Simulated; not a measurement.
Antiferromagnetic (type II) rock-salt FeO, treated with r²SCAN (plane waves, PAW).

Total energies, extrapolated to zero smearing (they compare only within this program, potentials and cutoff; free atoms with spin allowed, lowest state found):

| system | energy (eV/atom) |
|---|---|
| antiferromagnetic (type II) rock-salt FeO, relaxed | -2527.1360 |
| free Fe atom | -4481.2293 |
| free O atom | -563.1440 |

### Question
Work out the cohesive energy per atom.

### Answer
E_coh = [1 × (-4481.2293) + 1 × (-563.1440)]/2 − (-2527.1360) = 4.95 eV/atom. The reference value is 4.85 eV/atom (measured, temperature not stated, not stated; as tabulated in Wagner (2007), arXiv:0706.3380), a difference of +0.10 eV/atom.

The PAW data were made under PBE.

The crystal was run with opposed moments.
